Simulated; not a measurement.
A periodic model of amorphous Si24O63 on polar orthorhombic ZrO2 (001): the first 104 atoms (O64Zr40) started as the crystal, and the film has two interfaces. The film was packed at random, melted and quenched on the CHGNet potential while the crystal's atoms were held, annealed with the faces free, and all was then relaxed with DFT. O atoms were pushed apart under 1.9 Å during the dynamics, to hinder bonds among them. The hot cell started wider than the set density and was brought back towards it in steps. It is the lowest in DFT energy of 8 quenches. It is a model cell: composition and starting density were chosen by hand. It holds one O atom too few for two per cation, so two electrons are left over once the O levels are filled. No dispersion term was used. The lateral cell is the crystal's; c was relaxed. The relaxation (PBE, scalar-relativistic without spin-orbit coupling (plane waves to 420 eV, PAW)) ran on the zone centre alone; on a 2×2×1 Γ-centred mesh force components of up to 0.06 eV/Å and stress components of up to 2.2 GPa stay. A PBE run seeded with moments lost them. It is one small, fast-quenched sample.

```yaml
crystal:
  lattice:
    - [10.64758, 0.00000, 0.00000]
    - [0.00000, 10.19590, 0.00000]
    - [0.00000, 0.00000, 23.81057]
  atoms:
    - { symbol: O, position: [0.12704, 0.28251, 0.05690] }
    - { symbol: O, position: [0.37869, 0.23232, 0.04797] }
    - { symbol: O, position: [0.12869, 0.77601, 0.06151] }
    - { symbol: O, position: [0.37129, 0.72151, 0.05818] }
    - { symbol: O, position: [0.62659, 0.27671, 0.06301] }
    - { symbol: O, position: [0.88096, 0.23145, 0.06068] }
    - { symbol: O, position: [0.63491, 0.77238, 0.05962] }
    - { symbol: O, position: [0.88013, 0.73262, 0.06102] }
    - { symbol: O, position: [0.31495, 0.46131, 0.08036] }
    - { symbol: O, position: [0.05528, 0.04654, 0.09120] }
    - { symbol: O, position: [0.30312, 0.95687, 0.09314] }
    - { symbol: O, position: [0.05549, 0.54412, 0.09174] }
    - { symbol: O, position: [0.80510, 0.45726, 0.09219] }
    - { symbol: O, position: [0.55021, 0.05104, 0.10008] }
    - { symbol: O, position: [0.81392, 0.95259, 0.09764] }
    - { symbol: O, position: [0.55984, 0.54568, 0.08980] }
    - { symbol: O, position: [0.11791, 0.26892, 0.16484] }
    - { symbol: O, position: [0.36570, 0.22932, 0.16252] }
    - { symbol: O, position: [0.11825, 0.76761, 0.16957] }
    - { symbol: O, position: [0.36366, 0.72876, 0.16735] }
    - { symbol: O, position: [0.61656, 0.27285, 0.16857] }
    - { symbol: O, position: [0.86613, 0.22599, 0.16800] }
    - { symbol: O, position: [0.61658, 0.77133, 0.16693] }
    - { symbol: O, position: [0.86963, 0.72500, 0.16890] }
    - { symbol: O, position: [0.43183, 0.46256, 0.19154] }
    - { symbol: O, position: [0.18668, 0.03782, 0.19447] }
    - { symbol: O, position: [0.43392, 0.95995, 0.19690] }
    - { symbol: O, position: [0.18479, 0.53166, 0.19181] }
    - { symbol: O, position: [0.93560, 0.45770, 0.19527] }
    - { symbol: O, position: [0.68768, 0.03855, 0.19667] }
    - { symbol: O, position: [0.93891, 0.95746, 0.19748] }
    - { symbol: O, position: [0.68576, 0.53901, 0.19614] }
    - { symbol: O, position: [0.13196, 0.26723, 0.27306] }
    - { symbol: O, position: [0.38436, 0.22780, 0.27269] }
    - { symbol: O, position: [0.13755, 0.76257, 0.27631] }
    - { symbol: O, position: [0.38558, 0.72602, 0.27936] }
    - { symbol: O, position: [0.63544, 0.26390, 0.27633] }
    - { symbol: O, position: [0.88435, 0.22395, 0.27715] }
    - { symbol: O, position: [0.63164, 0.77172, 0.27490] }
    - { symbol: O, position: [0.88662, 0.72657, 0.27525] }
    - { symbol: O, position: [0.31387, 0.45953, 0.29945] }
    - { symbol: O, position: [0.06720, 0.02945, 0.29814] }
    - { symbol: O, position: [0.31797, 0.95831, 0.30213] }
    - { symbol: O, position: [0.06760, 0.53125, 0.30164] }
    - { symbol: O, position: [0.81736, 0.45967, 0.29804] }
    - { symbol: O, position: [0.56439, 0.03405, 0.30292] }
    - { symbol: O, position: [0.81481, 0.95694, 0.30009] }
    - { symbol: O, position: [0.56246, 0.53262, 0.29474] }
    - { symbol: O, position: [0.11708, 0.25740, 0.38053] }
    - { symbol: O, position: [0.36718, 0.22171, 0.38256] }
    - { symbol: O, position: [0.11597, 0.76396, 0.38382] }
    - { symbol: O, position: [0.36590, 0.72531, 0.39367] }
    - { symbol: O, position: [0.61228, 0.26538, 0.38275] }
    - { symbol: O, position: [0.86228, 0.22124, 0.38816] }
    - { symbol: O, position: [0.61677, 0.76503, 0.38493] }
    - { symbol: O, position: [0.86147, 0.71983, 0.38414] }
    - { symbol: O, position: [0.42334, 0.46156, 0.40347] }
    - { symbol: O, position: [0.18629, 0.02817, 0.40132] }
    - { symbol: O, position: [0.43214, 0.96892, 0.41440] }
    - { symbol: O, position: [0.17862, 0.51960, 0.40775] }
    - { symbol: O, position: [0.92017, 0.46324, 0.40527] }
    - { symbol: O, position: [0.67783, 0.01788, 0.40902] }
    - { symbol: O, position: [0.92707, 0.95986, 0.40149] }
    - { symbol: O, position: [0.67236, 0.52396, 0.38940] }
    - { symbol: Zr, position: [0.25261, 0.37988, 0.99886] }
    - { symbol: Zr, position: [0.02502, 0.14639, 0.00861] }
    - { symbol: Zr, position: [0.26193, 0.87433, 0.00940] }
    - { symbol: Zr, position: [0.01191, 0.63466, 0.00679] }
    - { symbol: Zr, position: [0.76804, 0.35498, 0.00869] }
    - { symbol: Zr, position: [0.52423, 0.11794, 0.01172] }
    - { symbol: Zr, position: [0.77324, 0.87488, 0.01268] }
    - { symbol: Zr, position: [0.51476, 0.68602, 0.00400] }
    - { symbol: Zr, position: [0.48173, 0.37055, 0.11015] }
    - { symbol: Zr, position: [0.23209, 0.13645, 0.10827] }
    - { symbol: Zr, position: [0.47618, 0.86995, 0.11259] }
    - { symbol: Zr, position: [0.23016, 0.63042, 0.11098] }
    - { symbol: Zr, position: [0.97945, 0.37010, 0.11488] }
    - { symbol: Zr, position: [0.72971, 0.13084, 0.11245] }
    - { symbol: Zr, position: [0.98686, 0.86598, 0.11712] }
    - { symbol: Zr, position: [0.73102, 0.63050, 0.11573] }
    - { symbol: Zr, position: [0.26554, 0.36240, 0.21780] }
    - { symbol: Zr, position: [0.01705, 0.13244, 0.21854] }
    - { symbol: Zr, position: [0.26613, 0.86671, 0.22081] }
    - { symbol: Zr, position: [0.01896, 0.62844, 0.22035] }
    - { symbol: Zr, position: [0.76377, 0.36182, 0.22014] }
    - { symbol: Zr, position: [0.51780, 0.13165, 0.21785] }
    - { symbol: Zr, position: [0.76634, 0.86578, 0.21896] }
    - { symbol: Zr, position: [0.51246, 0.63440, 0.21826] }
    - { symbol: Zr, position: [0.48307, 0.36632, 0.32394] }
    - { symbol: Zr, position: [0.23218, 0.12811, 0.32412] }
    - { symbol: Zr, position: [0.48464, 0.86830, 0.33033] }
    - { symbol: Zr, position: [0.23585, 0.63033, 0.33015] }
    - { symbol: Zr, position: [0.98244, 0.36236, 0.32802] }
    - { symbol: Zr, position: [0.73807, 0.12307, 0.32863] }
    - { symbol: Zr, position: [0.98804, 0.86103, 0.32655] }
    - { symbol: Zr, position: [0.73487, 0.63193, 0.32092] }
    - { symbol: Zr, position: [0.26102, 0.34950, 0.43030] }
    - { symbol: Zr, position: [0.02369, 0.10741, 0.43711] }
    - { symbol: Zr, position: [0.26791, 0.86903, 0.44345] }
    - { symbol: Zr, position: [0.01938, 0.62487, 0.43612] }
    - { symbol: Zr, position: [0.75394, 0.36989, 0.42873] }
    - { symbol: Zr, position: [0.52088, 0.13615, 0.43437] }
    - { symbol: Zr, position: [0.77217, 0.85242, 0.43538] }
    - { symbol: Zr, position: [0.52573, 0.61597, 0.42894] }
    - { symbol: Si, position: [0.71665, 0.08449, 0.81046] }
    - { symbol: Si, position: [0.78914, 0.19174, 0.52777] }
    - { symbol: Si, position: [0.74175, 0.39231, 0.83923] }
    - { symbol: Si, position: [0.30047, 0.08038, 0.64409] }
    - { symbol: Si, position: [0.01663, 0.36890, 0.52330] }
    - { symbol: Si, position: [0.66817, 0.36460, 0.61333] }
    - { symbol: Si, position: [0.40129, 0.73483, 0.56938] }
    - { symbol: Si, position: [0.57404, 0.92592, 0.90358] }
    - { symbol: Si, position: [0.16034, 0.33323, 0.62674] }
    - { symbol: Si, position: [0.05018, 0.83829, 0.51787] }
    - { symbol: Si, position: [0.39565, 0.27280, 0.56382] }
    - { symbol: Si, position: [0.55333, 0.41139, 0.93399] }
    - { symbol: Si, position: [0.98583, 0.86082, 0.93342] }
    - { symbol: Si, position: [0.75544, 0.51985, 0.71677] }
    - { symbol: Si, position: [0.06204, 0.57249, 0.70349] }
    - { symbol: Si, position: [0.48196, 0.00452, 0.73975] }
    - { symbol: Si, position: [0.28351, 0.66086, 0.76850] }
    - { symbol: Si, position: [0.36180, 0.76945, 0.87725] }
    - { symbol: Si, position: [0.51594, 0.71261, 0.69380] }
    - { symbol: Si, position: [0.62661, 0.57996, 0.53229] }
    - { symbol: Si, position: [0.96609, 0.29300, 0.90544] }
    - { symbol: Si, position: [0.24468, 0.94101, 0.80022] }
    - { symbol: Si, position: [0.15961, 0.80066, 0.62755] }
    - { symbol: Si, position: [0.98700, 0.04338, 0.82665] }
    - { symbol: O, position: [0.74727, 0.47960, 0.78236] }
    - { symbol: O, position: [0.68421, 0.99602, 0.86587] }
    - { symbol: O, position: [0.11518, 0.02231, 0.78994] }
    - { symbol: O, position: [0.00100, 0.18436, 0.85730] }
    - { symbol: O, position: [0.12449, 0.45076, 0.66901] }
    - { symbol: O, position: [0.49597, 0.74465, 0.62565] }
    - { symbol: O, position: [0.86886, 0.32660, 0.50461] }
    - { symbol: O, position: [0.87810, 0.40553, 0.87352] }
    - { symbol: O, position: [0.11550, 0.79232, 0.95320] }
    - { symbol: O, position: [0.61225, 0.07100, 0.76072] }
    - { symbol: O, position: [0.03412, 0.31753, 0.58762] }
    - { symbol: O, position: [0.92084, 0.78399, 0.48852] }
    - { symbol: O, position: [0.63230, 0.82438, 0.95207] }
    - { symbol: O, position: [0.69647, 0.51388, 0.58589] }
    - { symbol: O, position: [0.39771, 0.62840, 0.72263] }
    - { symbol: O, position: [0.72162, 0.23855, 0.82566] }
    - { symbol: O, position: [0.85809, 0.04038, 0.78915] }
    - { symbol: O, position: [0.26459, 0.70486, 0.59850] }
    - { symbol: O, position: [0.75305, 0.23807, 0.59188] }
    - { symbol: O, position: [0.02530, 0.52184, 0.51094] }
    - { symbol: O, position: [0.66889, 0.71024, 0.49483] }
    - { symbol: O, position: [0.97974, 0.92153, 0.87113] }
    - { symbol: O, position: [0.28003, 0.36910, 0.58500] }
    - { symbol: O, position: [0.25704, 0.88526, 0.86454] }
    - { symbol: O, position: [0.51877, 0.85325, 0.72569] }
    - { symbol: O, position: [0.49939, 0.82842, 0.85959] }
    - { symbol: O, position: [0.40258, 0.41356, 0.94481] }
    - { symbol: O, position: [0.48559, 0.03223, 0.93514] }
    - { symbol: O, position: [0.70366, 0.05702, 0.01478] }
    - { symbol: O, position: [0.09806, 0.30372, 0.94332] }
    - { symbol: O, position: [0.61620, 0.27521, 0.95643] }
    - { symbol: O, position: [0.19692, 0.05657, 0.99716] }
    - { symbol: O, position: [0.39822, 0.26514, 0.49413] }
    - { symbol: O, position: [0.94255, 0.97249, 0.98070] }
    - { symbol: O, position: [0.46999, 0.60643, 0.53616] }
    - { symbol: O, position: [0.52245, 0.32679, 0.59658] }
    - { symbol: O, position: [0.22941, 0.93852, 0.64548] }
    - { symbol: O, position: [0.42448, 0.07723, 0.68424] }
    - { symbol: O, position: [0.18063, 0.55036, 0.99247] }
    - { symbol: O, position: [0.37082, 0.02600, 0.78653] }
    - { symbol: O, position: [0.08815, 0.71575, 0.67528] }
    - { symbol: O, position: [0.88175, 0.74964, 0.95038] }
    - { symbol: O, position: [0.87730, 0.07269, 0.50800] }
    - { symbol: O, position: [0.36059, 0.12198, 0.58292] }
    - { symbol: O, position: [0.66289, 0.20434, 0.48904] }
    - { symbol: O, position: [0.19836, 0.19723, 0.65986] }
    - { symbol: O, position: [0.37012, 0.74237, 0.94525] }
    - { symbol: O, position: [0.24590, 0.81474, 0.75816] }
    - { symbol: O, position: [0.90743, 0.55535, 0.70754] }
    - { symbol: O, position: [0.15386, 0.73516, 0.49035] }
    - { symbol: O, position: [0.38445, 0.84125, 0.51874] }
    - { symbol: O, position: [0.04450, 0.83850, 0.58533] }
    - { symbol: O, position: [0.61464, 0.44326, 0.87193] }
    - { symbol: O, position: [0.61884, 0.52195, 0.97661] }
    - { symbol: O, position: [0.33088, 0.64606, 0.83436] }
    - { symbol: O, position: [0.15289, 0.57529, 0.76031] }
    - { symbol: O, position: [0.70900, 0.39227, 0.67847] }
    - { symbol: O, position: [0.62307, 0.46601, 0.48461] }
    - { symbol: O, position: [0.11086, 0.97518, 0.49427] }
    - { symbol: O, position: [0.90456, 0.48152, 0.99047] }
    - { symbol: O, position: [0.87677, 0.22646, 0.95405] }
    - { symbol: O, position: [0.11316, 0.27908, 0.48529] }
    - { symbol: O, position: [0.65258, 0.63791, 0.70308] }
```

Cut-offs for bonds: O-O 1.58 Å, O-Zr 2.62 Å, O-Si 1.90 Å, Zr-Zr 3.41 Å, Zr-Si 2.93 Å, Si-Si 2.60 Å. Two cations that share two anions don't count as bonded, nor two that share one unless they lie closer than Zr-Zr 3.32 Å, Zr-Si 2.85 Å, Si-Si 2.38 Å. Bonds from atoms of the crystal to atoms of the film: 49 Zr-O.

At PBE the highest filled and lowest empty level of the cell lie 0.41 eV apart on a 2×2×1 Γ-centred mesh and 0.48 eV at the zone centre alone. Single points at the zone centre follow on the same geometry (r2SCAN at 500 eV). Shares are charges in the atoms' smoothed Voronoi cells, summed over 1 Å slices within the crystal's planes.

### Question
What gap do r2SCAN give at the zone centre, and where do the two edge levels lie?

### Answer

```csv
functional,gap at the zone centre (eV),share of the highest filled level in the crystal's slices,share of the lowest empty level there
PBE,0.48,0.87,0.86
r2SCAN,0.58,0.88,0.86
```
At r2SCAN the highest filled level lies in the crystal and the lowest empty one in the crystal. With one O atom too few in the cell, the highest filled level is most likely one that the two leftover electrons take, so this is not the gap between the valence and conduction bands of ZrO2.
